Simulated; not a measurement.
Model: alpha-Al2O3(0001), fully hydroxylated, (sqrt3 x sqrt3)R30 cell, 3 oxygen layers, lowest OH layer fixed; cell 8.3 x 8.3 Å at 120°; about 4 Å thick over the host's atoms, 18 atoms held. Method: PBE-D3(BJ) (plane waves to 420 eV, PAW). k mesh 1 x 1 x 1. The slab states were run without spin polarisation. No Hubbard U. Slab thickness, cell and mesh are as stated and are not converged limits. All energies are electronic energies at 0 K, without vibrations. Each state was relaxed from one prepared geometry.

One NbCl5 a cell is brought to alpha-Al2O3(0001). Relaxed result near the molecule:

```csv
atom,x (Å),y (Å),z (Å)
O(1),-1.596,2.878,6.125
O(2),-4.090,-1.270,6.095
O(3),-3.854,4.192,6.132
O(4),-6.211,0.081,6.087
O(7),-3.756,1.489,6.821
H(48),0.838,1.107,7.110
H(49),-0.621,2.835,6.139
H(50),-3.118,-1.273,6.182
H(51),-3.688,4.263,7.090
H(52),-5.952,0.118,7.027
H(53),-1.354,0.197,7.102
H(55),-4.305,2.286,6.606
H(56),-6.665,2.862,7.110
Nb(a0),-3.630,1.334,9.002
Cl(a1),-3.649,1.344,11.301
Cl(a2),-1.331,1.820,8.932
Cl(a3),-5.988,0.882,9.007
Cl(a4),-4.222,3.661,9.047
Cl(a5),-3.105,-0.911,8.870
```

Q: What is the adsorption energy against the free NbCl5 and the slab before, and how much of it is dispersion?

A: -0.95 eV (negative: bound); the D3 term gives -1.04 eV of it. Bonds to the surface: O(7)-Nb(a0) 2.19 Å.

Here NbCl5 is the monomer.
